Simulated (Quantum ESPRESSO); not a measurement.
Quantum ESPRESSO is run on Tl2SnCl6 (Fm-3m, 9 atoms in the cell), and the run fails. The aim is a self-consistent single point with DFT, LDA (PZ), plane waves, GBRV 1.5 ultrasoft (LDA) pseudopotentials.

Cell that was meant: a = 7.0836 Å, b = 7.0836 Å, c = 7.0836 Å, α = 60.00°, β = 60.00°, γ = 60.00°.

Part of the input:

```fortran
    occupations = 'smearing'
    smearing = 'gauss'
    degauss = 0.000734986
    input_dft = 'scan'
/
&ELECTRONS
    conv_thr = 1e-10
```

Log, with long lists cut:

```
 %%%%%%%%%%%%%%%%%%%%%%%%%%%%%%%%%%%%%%%%%%%%%%%%%%%%%%%%%%%%%%%%%%%%%%%%%%%%%%
     Error in routine set_dft_from_name (2):
     libxc needed for this functional
 %%%%%%%%%%%%%%%%%%%%%%%%%%%%%%%%%%%%%%%%%%%%%%%%%%%%%%%%%%%%%%%%%%%%%%%%%%%%%%

     stopping ...
```

Question: From the messages shown, name the fault and mend the input.

Answer: The fault is a functional that needs a library missing from this build. The functional is available through Libxc alone, and this build has none. To fix it, remove the line, so that the code takes the LDA of the pseudopotentials, as was meant. A build with Libxc would know the name, but SCAN is not the functional that was meant and doesn't suit these LDA ultrasoft pseudopotentials. The program stopped before any SCF iteration.

An input that runs soundly differs in these lines (not the only fix; some lines may just follow from the change or write a value another way):
```diff
-    input_dft = 'scan'
```

With that input, the run converged in 13 iterations: free energy E − TS -8829.7309 eV; top of the valence band (on the code's own zero) 2.87 eV; gap on the k-point mesh 2.22 eV; pressure -2.76 GPa; largest force (vector length) 0.047 eV/Å (DFT, LDA (PZ), plane waves, GBRV 1.5 ultrasoft (LDA) pseudopotentials).

On the sound input: the starting cell comes from a database of computed structures (which also holds hypothetical and non-ambient phases and stackings), without a prior relaxation at this level. Spin-orbit coupling is off.
